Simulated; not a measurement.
Base system: Pt in the fcc (Cu type) structure (space group Fm-3m, No. 225; a = 3.942 Å; relaxed with 0.1 eV smearing). Axes: x, y, z lie along the cube axes.

Calculations: r2SCAN (plane waves to 500 eV, PAW, no SOC), earlier PAW set.

Base values:

The pressure is 0.0 GPa and the shortest interatomic distance is 2.787 Å. The band gap is zero.

Now apply this change: uniaxial strain ε_yy = +5.86 %, all other strain components held at zero, atoms relaxed at fixed cell.

Problem. What happens to the pressure?

Solution. The pressure (mean of the normal stresses, compression positive) goes from zero to -12.8 GPa.

Problem. What happens to the energy relative to the base?

Solution. The energy increases by 48 meV/atom.

Problem. How does this affect the shortest interatomic distance?

Solution. The shortest interatomic distance is still 2.787 Å.

Problem. What happens to the band gap?

Solution. The band gap remains zero.

Whether these cells are dynamically stable was not tested. The final runs are not spin-polarised. Pt lies near a magnetic instability that expansion can trigger; it was not tested.

The program is a first-principles code.
